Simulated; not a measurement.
```yaml
crystal:
  lattice:
    - [2.49317, 0.00000, 0.00000]
    - [-1.24658, 2.15914, 0.00000]
    - [0.00000, 0.00000, 24.24743]
  atoms:
    - { symbol: Co, position: [0.00000, 0.00000, 0.00000], spin: 1.7 }
    - { symbol: Co, position: [0.33333, 0.66667, 0.08358], spin: 1.7 }
    - { symbol: Co, position: [0.00000, 0.00000, 0.16675], spin: 1.7 }
    - { symbol: Co, position: [0.33333, 0.66667, 0.25000], spin: 1.7 }
    - { symbol: Co, position: [0.00000, 0.00000, 0.33325], spin: 1.7 }
    - { symbol: Co, position: [0.33333, 0.66667, 0.41642], spin: 1.7 }
    - { symbol: Co, position: [0.00000, 0.00000, 0.50000], spin: 1.7 }
    - { symbol: Co, position: [0.66667, 0.33333, 0.58358], spin: 1.7 }
    - { symbol: Co, position: [0.00000, 0.00000, 0.66675], spin: 1.7 }
    - { symbol: Co, position: [0.66667, 0.33333, 0.75000], spin: 1.7 }
    - { symbol: Co, position: [0.00000, 0.00000, 0.83325], spin: 1.7 }
    - { symbol: Co, position: [0.66667, 0.33333, 0.91642], spin: 1.7 }
```

These are PBE (plane waves to 420 eV, PAW) values and carry that method's errors. No spin–orbit coupling. Its k-point mesh 27×27×4, Fermi–Dirac width 0.1 eV.

This stack holds a planar fault. Which, and at what energy?

2 × I1 fault in 2H of Co (started ferromagnetic), layers chhhhhchhhhh; about 40 mJ/m² each.
